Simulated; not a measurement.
Base system: YN in the rock salt structure (space group Fm-3m, No. 225; a = 4.9060 Å). Axes: x, y, z lie along the cube axes.

Calculations: unnamed code, PBE, PAW, cutoff 420 eV, scalar-relativistic without spin-orbit coupling, earlier PAW set.

A first run, uniaxial strain ε_zz = −1.10 %, gives secant values C11 ≈ 340 GPa and C12 ≈ 84 GPa from its stress. A second run applies biaxial strain +2.71 %, plane normal [001], relaxed out of plane.

**Question.** What does linear elasticity predict for −ε⊥/ε∥ in the second run, and what does the run give?

**Answer.** Linear elasticity: 2 C12/C11 = 0.49. The run gives 0.49; any difference comes from nonlinear terms at these strains and numerical noise.

Whether these cells are dynamically stable was not tested.
